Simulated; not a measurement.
Consider Cs in the bcc (W type) structure (space group Im-3m, No. 229; a = 6.157 Å).

The other end (x = 1) is K in the bcc (W type) structure (space group Im-3m, No. 229): 73.65 Å³/atom, gap zero.

Method: PBE, no SOC, earlier PAW set.

For the base:

- Volume per atom = 116.69 Å³

It is then changed as follows: a fraction x = 0.333 of the Cs sites is given to K, ordered in a cell of 3 atoms (starting symmetry P-3m1) and fully relaxed.

Starting cell:

```
Cs2K
1.0
   -2.94667     2.94667     2.94667
   -5.89335    -5.89335     0.00000
    5.89335     0.00000     5.89335
K Cs
1 2
Cartesian
  0.00000   0.00000   0.00000
  0.00000   0.00000   5.89335
 -2.94667  -2.94667   2.94667
```

Question: What happens to the volume per atom?

Answer: The volume per atom drops by 16.54 Å³, from 116.69 Å³ to 100.15 Å³.

Each cell is one ordered arrangement of few atoms, which overstates ordering effects compared with a random alloy. Whether these cells are dynamically stable was not tested. The final runs are not spin-polarised. An odd electron count without spin: Cs2K.
